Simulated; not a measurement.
Take SiC in the zinc blende structure (space group F-43m, No. 216; a = 4.3798 Å) as the base. Axes: x, y, z lie along the cube axes.

All numbers come from PBE (PAW; 420 eV plane waves; no SOC).

Base values:

The electron mass comes out as 0.68 mₑ along k, 0.23 mₑ across (at X).

One thing is altered: tensile biaxial strain of 0.50 % in the plane normal to [001], as in epitaxy on a mismatched substrate; the out-of-plane cell vector and the atoms relax.

**Question.** How does this affect the electron mass, hole mass and energy relative to the base?

**Answer.** The electron mass becomes 0.67 mₑ along k, 0.23 mₑ across (at X) (base: 0.68 mₑ along k, 0.23 mₑ across (at X)); the hole mass amounts to 0.36 mₑ out of plane, 0.59 mₑ in plane (at Γ); the energy increases by 0.7 meV/atom.

The levels and masses belong to the bands next to the band gap. Effective masses come from finite differences of ±0.01 Å⁻¹. Along k means along the line from Γ to the band edge. No phonon test of stability was made.
